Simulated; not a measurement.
Take AlAs in the wurtzite structure (space group P6_3mc, No. 186; a = 4.003 Å, c = 6.581 Å; a model cell, its experimental status unchecked) as the base.

Perturbation: cell and atoms relaxed at a pressure of 18 GPa.

Levels (PAW, earlier PAW set): PBEsol (420 eV, no spin-orbit coupling); HSE06 (420 eV, no spin-orbit coupling); PBEsol+SOC (420 eV, spin-orbit coupling included).

At the geometry relaxed with PBEsol, these levels gave the following band gaps, in shuffled order: (a) 1.52 eV, (b) 2.28 eV, (c) 1.41 eV.

Match each gap to its level.

(a) PBEsol; (b) HSE06; (c) PBEsol+SOC.

Single points use the geometry relaxed with PBEsol. The hybrid gap comes from the SCF mesh plus the semilocal run's edge points and a few special points and is an upper bound. The spin-orbit shifts are approximate. Load acts through the strain it causes; cell and atoms are relaxed under it. No phonon test of stability was made. No other phases were tried under pressure. This is not the structure that AlAs has at room temperature and ambient pressure.
